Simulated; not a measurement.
**What Cd on a Te site does to BeTe**

Consider a 24-atom supercell of BeTe in the zinc blende structure (space group F-43m, No. 216; a = 5.604 Å) at its relaxed geometry.

Modification: one Te atom is replaced by Cd, atoms relaxed at fixed cell, starting from a slightly rattled geometry.

The values are results of PBEsol (PAW; 420 eV plane waves; scalar-relativistic without spin-orbit coupling), not measurements. Γ-centred 4×3×4 mesh, Fermi–Dirac width 0.01 eV.

The gap of the supercell becomes zero (base: 1.84 eV) and the total moment of the cell is 0.9 μB. The largest displacement of a host atom from its site in the perfect cell comes out as 0.13 Å and the mean distance from the defect site to its nearest host atoms rises by 0.12 Å to 2.55 Å.

Cost of the whole job for the changed cell (relaxation, final SCF and bands): around 40 core-minutes (rough).

The magnetic state is the one reached from the starting moments; the real material's order can differ, and small cells can't hold many antiferromagnetic ones. In so small a cell the defect repeats every few ångströms: this is an ordered compound, not a dilute defect. A case with no gap was solved on a k-mesh chosen for an insulator, which is coarse for it. With Te present, leaving out spin-orbit coupling can change the band edges. The defect cell is spin-polarised and ends with 0.9 μB.
